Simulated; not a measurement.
## A constructed model of the (0001) surface of hcp Co, ferromagnetic, from a spin-polarised start, a pseudomorphic layer of V in the other hollow (bottom of the slab: a bare face, its two planes held)

The numbers are results of PBE (plane waves to 420 eV, PAW), not measurements.

Model: 7-atom slab, 12.6 Å thick at the start with caps and adatoms (thin: gaps and levels are the slab's own), 17x17x1 mesh, Fermi-Dirac 0.1 eV, dipole correction, 2 atoms held, the rest relaxed (the V layer sank by 0.40 Å from its trial height, and the energy released counts from that start, so it is no property of the surface); symmetry of the start imposed; spin-polarised, ending with about 9.4 μB a cell; orders that need a larger cell were not tried, no spin-orbit, no U. In PBE it is, or lies within 0.01 eV a 1x1 cell of, the lowest of the 2 structures of its composition computed so far; subsurface sites and larger cells were not tried.

```
Item                                                  Result
-----------------------------  -----------------------------
work function of the top face                        5.33 eV
energy released by relaxation                        0.26 eV
magnetic moment of the cell                          9.41 μB
cost                           around 5 core-minutes (rough)
```
